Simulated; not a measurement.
HfO2: energy against volume

HfO2 (fluorite, Fm-3m, 10.423 Å³/atom at rest, cube axes along x, y and z) under an equal strain ε along all three axes. LDA in a plane-wave DFT program (PAW, default set), 420 eV, 11×11×11 Γ-centred mesh, Fermi-Dirac smearing 0.05 eV; ions are relaxed within the symmetry of each cell.

Here V stands for volume and E for E less E0.

| volume (Å³/atom) | E less E0 (meV/atom) | pressure (GPa) |
|---|---|---|
| 9.513 | ? | ? |
| 9.810 | 35.15 | 19.43 |
| 9.961 | 19.45 | 14.08 |
| 10.114 | 8.42 | 9.06 |
| 10.268 | 1.97 | 4.37 |
| 10.423 | 0.00 | 0.00 |
| 10.580 | 1.91 | -4.10 |
| 10.739 | 7.85 | -7.91 |
| 10.899 | 17.66 | -11.48 |
| 11.061 | 30.95 | -14.80 |

Fit E against V with the third-order Birch-Murnaghan form, a cubic in V^(-2/3), and predict the withheld value at V = 9.513.

With u = V^(-2/3) - 0.210, the rows have u = 0.008216, 0.006005, 0.003821, 0.001678, -0.000426, -0.002504, -0.004557, -0.006573, -0.008564. Least squares gives E = 0.003 + 408.48·u + 470385·u² + 73507·u³. Residuals (row less fit): -0.002, 0.016, -0.016, -0.043, 0.086, -0.018, -0.053, 0.040, -0.008; standard error 0.054 (degrees of freedom: 5). Its minimum lies at u = -0.000434, so V0 = (0.209566)^(-3/2) = 10.42. There d²E/du² = 940600, so B0 = (4/9) × 10.42^(-7/3) × 940600 × 0.160218 = 282 GPa (the last factor turns the table's units into GPa). At the withheld row, u = 0.012735, so E = 0.003 + 408.48 × 0.012735 + 470385 × 0.012735² + 73507 × 0.012735³ = 81.644 meV/atom. The calculation gives 81.97 meV/atom, 0.326 meV/atom above the prediction (0.4 % of the range of E in the table). The row lies outside the fitted rows, so this is an extrapolation. From the scatter of the fitted rows alone, a prediction at this place has a standard error of 0.258 meV/atom, so the miss is 1.3 times that.

The primitive cell can neither tilt nor turn polar against its symmetry, as such crystals can under strain. Other structures, which can take over under pressure, weren't tried. HfO2 is here the high-temperature cubic form, which is unstable at 0 K; the monoclinic form is the stable one. Rows are the converged runs of the series near zero and its far end; series whose fitted rows scatter by over a few per cent of the range, as at a crossing or softening among them, aren't shown in this form.
